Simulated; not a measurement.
# AgSbTe₂ (R-3m, No. 166, 4 atoms in the cell; start mp-12360)

Level of theory: r²SCAN+rVV10 (PAW).

Settings: plane-wave cutoff 500 eV, 10×10×10 k mesh, Fermi–Dirac smearing 0.05 eV, no spin polarisation, scalar-relativistic PAW data made under PBE.

Cell (relaxed at this level):

```cif
data_AgSbTe2
_chemical_formula_sum 'Ag1 Sb1 Te2'
_space_group_name_H-M_alt 'P 1'
_space_group_IT_number 1
_cell_length_a 7.33690
_cell_length_b 7.33690
_cell_length_c 7.33690
_cell_angle_alpha 34.177
_cell_angle_beta 34.177
_cell_angle_gamma 34.177
loop_
_space_group_symop_operation_xyz
  'x, y, z'
loop_
_atom_site_label
_atom_site_type_symbol
_atom_site_fract_x
_atom_site_fract_y
_atom_site_fract_z
_atom_site_occupancy
Ag1 Ag 0.50000 0.50000 0.50000 1
Sb1 Sb 0.00000 0.00000 0.00000 1
Te1 Te 0.24576 0.24576 0.24576 1
Te2 Te 0.75424 0.75424 0.75424 1
```

| Quantity | Result |
|---|---|
| band gap | zero (no gap) |

Note: the relaxation could not lower the start's symmetry, so the cell can be a saddle point above a distorted one.

Spin–orbit coupling is not included.

A start named mp-… is a Materials Project structure, which need not be a measured phase.

The program is a first-principles code.
